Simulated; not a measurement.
Start of a relaxation of (MgSe)7/(ScAs)7 rock salt (110) superlattice on MgSe (both compounds in the rock salt type):

```
CELL_PARAMETERS angstrom
      3.89453     0.00000     0.00000
      0.00000     5.50740     0.00000
      0.00000     0.00000    27.17763
ATOMIC_POSITIONS crystal
  Mg 0.00000 0.00000 0.00000
  Se 0.00000 0.50000 0.00000
  Mg 0.50000 0.50000 0.07165
  Se 0.50000 0.00000 0.07165
  Mg 0.00000 0.00000 0.14330
  Se 0.00000 0.50000 0.14330
  Mg 0.50000 0.50000 0.21495
  Se 0.50000 0.00000 0.21495
  Mg 0.00000 0.00000 0.28660
  Se 0.00000 0.50000 0.28660
  Mg 0.50000 0.50000 0.35825
  Se 0.50000 0.00000 0.35825
  Mg 0.00000 0.00000 0.42990
  Se 0.00000 0.50000 0.42990
  Sc 0.50000 0.50000 0.50133
  As 0.50000 0.00000 0.50133
  Sc 0.00000 0.00000 0.57253
  As 0.00000 0.50000 0.57253
  Sc 0.50000 0.50000 0.64374
  As 0.50000 0.00000 0.64374
  Sc 0.00000 0.00000 0.71495
  As 0.00000 0.50000 0.71495
  Sc 0.50000 0.50000 0.78616
  As 0.50000 0.00000 0.78616
  Sc 0.00000 0.00000 0.85736
  As 0.00000 0.50000 0.85736
  Sc 0.50000 0.50000 0.92857
  As 0.50000 0.00000 0.92857
```

Method: PBE (plane waves to 420 eV, PAW). No spin–orbit coupling. Its k-point mesh 10×7×2, Fermi–Dirac width 0.05 eV.

Held fixed: cell quantities a, b, angles; free forces relaxed under 0.02 eV/Å.

What does it relax into, and how much energy is released?

The energy falls by 0.054 eV, and the end has space group Pmmm, which the start had and the run cannot lower.

```
CELL_PARAMETERS angstrom
      3.89453     0.00000     0.00000
      0.00000     5.50740     0.00000
      0.00000     0.00000    27.26098
ATOMIC_POSITIONS crystal
  Mg 0.00000 0.00000 0.99834
  Se 0.00000 0.50000 0.00056
  Mg 0.50000 0.50000 0.07296
  Se 0.50000 0.00000 0.07189
  Mg 0.00000 0.00000 0.14310
  Se 0.00000 0.50000 0.14353
  Mg 0.50000 0.50000 0.21495
  Se 0.50000 0.00000 0.21495
  Mg 0.00000 0.00000 0.28680
  Se 0.00000 0.50000 0.28637
  Mg 0.50000 0.50000 0.35694
  Se 0.50000 0.00000 0.35801
  Mg 0.00000 0.00000 0.43156
  Se 0.00000 0.50000 0.42933
  Sc 0.50000 0.50000 0.50349
  As 0.50000 0.00000 0.50179
  Sc 0.00000 0.00000 0.57223
  As 0.00000 0.50000 0.57290
  Sc 0.50000 0.50000 0.64430
  As 0.50000 0.00000 0.64394
  Sc 0.00000 0.00000 0.71495
  As 0.00000 0.50000 0.71495
  Sc 0.50000 0.50000 0.78560
  As 0.50000 0.00000 0.78596
  Sc 0.00000 0.00000 0.85767
  As 0.00000 0.50000 0.85700
  Sc 0.50000 0.50000 0.92641
  As 0.50000 0.00000 0.92811
```
